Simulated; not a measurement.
## Antifluorite Na2O: smallest direct gap on the k points sampled by level of theory

No measured value is used here.

| level (code) | value (eV) |
|---|---|
| LDA | ? |
| BLYP | 2.16 |
| PBE | 1.98 |
| PBEsol | 1.92 |
| RPBE | ? |
| r²SCAN | 2.51 |
| B3LYP (VWN-RPA form) | 3.81 |
| HSE06 | ? |
| PBE0 | 4.07 |
| r²SCAN0 | 4.41 |
| r²SCANh | 3.26 |
| Hartree–Fock | ? |

**Question.** What belongs in the gaps?

**Answer.** 
- LDA, value (eV): 1.89
- RPBE, value (eV): 2.12
- HSE06, value (eV): 3.37
- Hartree–Fock, value (eV): 11.09

Computed values are for a static lattice.  Values are at the measured cell. Cutoffs and k meshes differ between the levels. The program's density-functional and Hartree–Fock values are scalar-relativistic unless marked +SOC, with PAW data made under PBE.
